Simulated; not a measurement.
Cl on the 1x1 (001) surface of TiAl3 (cut with top plane 2 Al), one in a 1x1 cell, energies for each (14.8 Å²). Energies are against ½ Cl2(g), without zero-point or thermal terms; each row is named by its start.

Method: PBE (plane waves to 420 eV, PAW).

Set-up: 11 atoms, 8.4 Å thick at the start under the adsorbate (thin: gaps and levels are the slab's own); mesh 8x8x1; 0.1 eV smearing; dipole correction on; 4 atoms held, the rest relaxed; each run with such symmetry as its start has; no spin, no spin-orbit, no U, no dispersion correction.

A negative adsorption energy means that the adsorbate is more stable on the surface than in its reference. Heights count from the host atoms within 0.3 Å of the top one.

| starting site | E_ads (eV) | height (Å) | nearest host atom (Å) | bonded to | Δ work function (eV) | lateral drift (Å) |
|---|---|---|---|---|---|---|
| top Al | ? | 2.28 | Al 2.17 | Al | 1.64 | 0.0 |
| hollow Al-Al-Al-Al over Ti at depth 2.0 Å | -1.56 | 2.05 | Al 2.81 | 4 Al | 1.27 | 0.0 |
| hollow Al-Al-Al-Al over Al at depth 2.1 Å | -1.77 | ? | Al 2.75 | 4 Al | -0.17 | 0.0 |
| bridge Al-Al (span 2.7 Å) | -2.11 | 1.99 | Al 2.41 | 2 Al | 0.30 | 0.1 |

Problem. What belongs in the gaps?

Solution. 
- top Al, E_ads (eV): -1.96
- hollow Al-Al-Al-Al over Al at depth 2.1 Å, height (Å): 1.96
